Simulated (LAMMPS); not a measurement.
Chemical order in Fe (bcc) with 90 % of Fe sites Cr, bulk, by atom swaps with MD.

Computed with classical MD, pair style eam/cd, file FeCr.cdeam, run in LAMMPS.

| T (K) | Warren-Cowley parameter Cr-Fe, first shell and second (negative: neighbours more often than at random; error set to 0.002 at least) | energy change |
|---|---|---|
| 640 | 0.539 ± 0.004 | -24 meV/atom |
| 1070 | 0.16 ± 0.03 | -9 meV/atom |
| 1500 | 0.07 ± 0.01 | -2 meV/atom |

The cell holds 686 atoms, 68 of them Fe, and the energy change is counted from the random alloy. At 640 K the Fe atoms cluster, and so few of them leave much of the cluster at its surface, so that the parameter there depends on the cell size and would be higher in a larger cell.

The ± values are statistical; the errors of the model and of the cell size are not in them.
